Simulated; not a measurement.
The reference is MoCl6 (space group P-31m, No. 162; a = 6.1285 Å, c = 5.4921 Å; a cell from a computed database, its experimental status unchecked).

Level of theory: PBEsol, without spin-orbit coupling.

One change was made to it. Results:

The c/a ratio rises by 0.006, from 0.896 to 0.902; the band gap becomes zero (base: 0.96 eV); the lattice parameter a drops by 0.190 bohr to 11.391 bohr.

Question: Which of these changes matches the shifts?
A) Cl → S
B) Mo → Re
C) Mo → W

Answer: B, Mo → Re. For comparison, the lattice parameter a in the other runs: Mo → W gives 11.789 bohr; Cl → S gives 13.559 bohr.

Other magnetic orders, which the real material may have, were not ruled out. Spin-orbit coupling, missing from the scalar runs, can matter with W and above all with Re, whose d shell is partly filled. The chlorides consist of separate octahedral molecules held together largely by dispersion, which PBEsol lacks, so their lattice parameters and the shifts in them are uncertain. Stability against distortions was not tested. As relaxed here, ReCl6, WCl6 and MoS6 are hypothetical phases, not in the database extracts checked. No Hubbard U is applied, and correlation can decide whether such a compound is a metal. Spin-polarised in the final run: ReCl6 (ferromagnetic, one Re per cell); the other runs are not. MoS6 changed shape or symmetry markedly on relaxing and may have left the parent's structure type. MoS6 has a high density of states at the Fermi level and may be magnetic at this level.
